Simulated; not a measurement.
Consider these faces of TiB2, relaxed from ideal cuts in 1x1 cells: (10-10), (10-11), (11-22), (20-21).

Method: PBE (plane waves to 420 eV, PAW).

Task: Order them by surface energy (lowest first) at the level PBE.

Result: (10-11) (3.14 J/m²), (11-22) (3.33 J/m²), (20-21) (4.08 J/m²), (10-10) (4.76 J/m²)
